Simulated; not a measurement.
## WO3, response to strain

The reference is WO3 (space group P4/nmm, No. 129; a = 5.343 Å, c = 4.015 Å). Axes: x, y, z lie along a, b, c of the conventional cell.

Strains are applied to the cell and any free atomic positions relax; under stress the whole cell relaxes.

Method: PBE (PAW, no spin-orbit coupling).

Candidates:
(a) isotropic strain −2.67 %
(b) uniaxial stress, 1 GPa tension along x
(c) uniaxial strain ε_zz = +1.31 %
(d) uniaxial strain ε_yy = −1.82 %

Notes on the quantities. energy relative to the base: free energy F.

Q: Order them by energy relative to the base, highest first.

A: (a) isotropic strain −2.67 % (+51 meV/atom), (d) uniaxial strain ε_yy = −1.82 % (+4.9 meV/atom), (c) uniaxial strain ε_zz = +1.31 % (+0.9 meV/atom), (b) uniaxial stress, 1 GPa tension along x (+0.2 meV/atom)

Beyond what the load breaks, stability against distortions was not tested.
